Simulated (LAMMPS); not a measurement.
Pressure dependence of liquid Cu at 1770 K, started from the melt.

Method: classical MD, pair style eam/fs, file CuZr_mm.eam.fs (a potential made for Cu–Zr alloys, used here on pure Cu), run in LAMMPS.

```json
[
 {"P (GPa)": "0", "state": "liquid", "volume": "13.586 ± 0.003 Å³/atom", "coordination number": "12.8 (counted to 3.50 Å)", "self-diffusion coefficient of Cu (not corrected for cell size)": "(6.3 ± 0.2) × 10^-5 cm²/s"},
 {"P (GPa)": "2", "state": "liquid", "volume": "13.179 ± 0.004 Å³/atom", "coordination number": "12.8 (counted to 3.46 Å)", "self-diffusion coefficient of Cu (not corrected for cell size)": "(5.76 ± 0.04) × 10^-5 cm²/s"},
 {"P (GPa)": "5", "state": "liquid", "volume": "12.7146 ± 0.0008 Å³/atom", "coordination number": "13.2 (counted to 3.46 Å)", "self-diffusion coefficient of Cu (not corrected for cell size)": "(4.99 ± 0.09) × 10^-5 cm²/s"}
]
```

Caution (rows 2; 5): a run this short can hold a crystal over, or a liquid under, the potential's own melting point, which these runs don't give.

Estimate the isothermal bulk modulus at zero pressure. A parabola P(ln V) through the three points gives −dP/d ln V = 58 GPa at zero pressure.

States go by the mean squared displacement: a species diffuses where it passes 1.5 Å², still rises and gives D over 1e-6 cm²/s; a crystal has left its structure where atoms lie 0.35 Å off their sites on average or a cubic box changes its shape by 3 %, or the axial ratios of another lie 8 % off the starting cell's, which the potential's own relaxation can also do.

Errors of D are the spread over four groups of atoms in one short run; a floor of about 5 %, a picked value, is safer.

Errors shown are sampling errors alone.
